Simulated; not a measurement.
Consider Mg in the hcp (Mg type) structure (space group P6_3/mmc, No. 194; a = 3.186 Å, c = 5.223 Å).

(Cell as relaxed with PBE.)

Levels (PAW, earlier PAW set): PBE (420 eV, no spin-orbit coupling); r2SCAN (500 eV, no SOC).

Each level relaxes its own structure.

```csv
base,PBE,r2SCAN
volume per atom,22.96 Å³,22.63 Å³
lattice parameter a,3.186 Å,3.175 Å
band gap,zero,zero
```

One thing is altered: Y takes the place of Mg on all its sites; the structure is relaxed again.

```json
[
 {"quantity": "shortest interatomic distance", "PBE": "3.538 Å", "r2SCAN": "3.555 Å"},
 {"quantity": "c/a ratio", "PBE": "1.553", "r2SCAN": "1.547"}
]
```

PBE's shortest interatomic distance lies 0.017 Å below r2SCAN's (0.5 %); PBE's c/a ratio lies 0.006 above r2SCAN's. Neither level is exact; r2SCAN is the comparison here, not a measurement.

The cell shape of Mg is sensitive to the k-mesh: PBE gives a = 3.210 Å and c = 5.144 Å on a 12×12×6 mesh, against 3.186 Å and 5.223 Å on the 17×17×9 mesh used here. The small differences in a and c/a between the levels are therefore not settled; the volume is much less affected.

Stability against distortions was not tested. The final runs are not spin-polarised.
